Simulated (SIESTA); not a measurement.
SIESTA run on ZrSiS (P4/nmm, 6 atoms in the cell): self-consistent single point.

Level of theory: LDA PW92, numerical atomic orbitals DZP, PseudoDojo LDA standard norm-conserving potentials (rewritten from UPF to PSML) run with SIESTA.

```
CELL_PARAMETERS angstrom
      3.55425     0.00000     0.00000
      0.00000     3.55425     0.00000
      0.00000     0.00000     8.11759
ATOMIC_POSITIONS crystal
  Zr 0.00000 0.50000 0.73083
  Zr 0.50000 0.00000 0.26917
  Si 0.00000 0.00000 0.00000
  Si 0.50000 0.50000 0.00000
  S  0.50000 0.00000 0.62254
  S  0.00000 0.50000 0.37746
```

Reference input (self-consistent single point, DFT, GGA PBEsol, numerical atomic orbitals DZP, PseudoDojo PBEsol standard norm-conserving potentials (rewritten from UPF to PSML)): XC.functional = GGA; XC.authors = PBEsol; potentials = PseudoDojo PBEsol standard; PAO.BasisSize = DZP; PAO.EnergyShift = 0.005 Ry; MeshCutoff = 300 Ry; kgrid.MonkhorstPack = 6 6 3; OccupationFunction = FD; ElectronicTemperature = 0.1 eV; MaxSCFIterations = 150; SCF.Mixer.Method = Pulay; SCF.Mixer.Weight = 0.2. This run's input differs from it in these lines:

```diff
@@ -1,2 +1,2 @@
-# files in the folder: Zr.psml Si.psml S.psml (PseudoDojo PBEsol standard)
+# files in the folder: Zr.psml Si.psml S.psml (PseudoDojo LDA standard)
 SystemName  ZrSiS
@@ -27,4 +27,4 @@
 
-XC.functional                GGA
-XC.authors                   PBEsol
+XC.functional                LDA
+XC.authors                   PW92
 PAO.BasisSize                DZP
```

Output, abridged:

```
        iscf     Eharris(eV)        E_KS(eV)     FreeEng(eV)     dDmax    Ef(eV) dHmax(eV)
   scf:    1    -3569.890784    -3595.880192    -3595.899300  1.656762 -5.028658  5.263507
   scf:    2    -3598.713527    -3598.512099    -3598.541410  0.187973 -5.098101  1.486386
   scf:    3    -3598.856251    -3598.740828    -3598.771049  0.063823 -5.158107  1.007379
   scf:    4    -3598.807621    -3598.789307    -3598.821832  0.048147 -5.215094  0.210032
   scf:    5    -3598.803736    -3598.798706    -3598.830597  0.025167 -5.234621  0.126495
   scf:    6    -3598.787013    -3598.796025    -3598.828738  0.011208 -5.248982  0.173131
   scf:    7    -3598.801554    -3598.799319    -3598.831603  0.003658 -5.242980  0.060273
   scf:    8    -3598.800376    -3598.799976    -3598.832008  0.002113 -5.238819  0.005659
   scf:    9    -3598.800006    -3598.799993    -3598.832011  0.000131 -5.238617  0.000246
   scf:   10    -3598.799992    -3598.799992    -3598.832011  0.000016 -5.238603  0.000210
SCF Convergence by DM+H criterion
max |DM_out - DM_in|         :     0.0000163252
max |H_out - H_in|      (eV) :     0.0002100449
SCF cycle converged after 10 iterations

Using DM_out to compute the final energy and forces

siesta: E_KS(eV) =            -3598.8000

siesta: E_KS - E_eggbox =     -3598.8000

siesta: Atomic forces (eV/Ang):
     1   -0.000000   -0.000000    0.125711
     2   -0.000000    0.000000   -0.125711
     3    0.000000   -0.000000    0.000000
     4    0.000000    0.000000   -0.000000
     5    0.000000    0.000000   -0.145209
     6    0.000000    0.000000    0.145209
   Tot   -0.000000    0.000000    0.000000
   Max    0.145209
   Res    0.064022    sqrt( Sum f_i^2 / 3N )
   Max    0.145209    constrained

   [... lines left out ...]
siesta: FreeEng =     -3598.832011
siesta: Cell volume =        102.547023 Ang**3
siesta:         -54.22243447        -55.17143808  kBar
   [... lines left out ...]
              0.033   0.039   0.038   0.039   0.044

mulliken: Qtot =       44.000

Mulliken Atomic Populations:
Atom #   charge [q] valence [e]  Species
     1     0.415984   11.584016  Zr
     2     0.415984   11.584016  Zr
     3    -0.085204    4.085204  Si
     4    -0.085204    4.085204  Si
     5    -0.330781    6.330781  S
     6    -0.330781    6.330781  S
 Total     0.000000
```

The run converged in 10 iterations. Against the reference run the pressure goes from -2.88 to -5.42 GPa, the largest force goes from 0.172 to 0.145 eV/Å and the spacing between the highest filled and lowest empty levels on the mesh hardly changes (0.167 to 0.168 eV). That spacing is no real band gap: ZrSiS is a nodal-line semimetal, and the coarse 6 × 6 × 3 mesh misses the band crossings.

The starting cell comes from a database of computed structures (which also holds hypothetical and non-ambient phases and stackings), without a prior relaxation at this level. Values carry the incompleteness of an atom-centred basis. With a pressure of about -5 GPa the cell is away from its equilibrium volume at this level.

Cost on one core of a shared machine: roughly 40 s.
